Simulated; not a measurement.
The reference is WS$_{2}$ (space group P6_3/mmc, No. 194; a = 3.154 Å, c = 12.141 Å; layered, stacked along the Cartesian z axis). Axes: x lies along a and z along c of the hexagonal cell.

The values are results of DFT with PBE-D3(BJ), PAW potentials and a 420 eV plane-wave cutoff, no SOC, not measurements.

Base values:

- Band gap: 0.88 eV

It is then changed as follows: the cell is compressed by 3.00 % along x with no lateral relaxation, atoms relaxed at fixed cell.

Task: Predict the new energy relative to the base, band gap and largest internal atomic displacement.

Result: The energy increases by 13 meV/atom; the band gap is nearly the same (0.88 eV against 0.87 eV); the largest internal atomic displacement amounts to 0.019 Å.

Spin-orbit coupling, missing from the scalar runs, can matter with W. The cells carry an imposed strain or load. Stability against distortions was not tested.
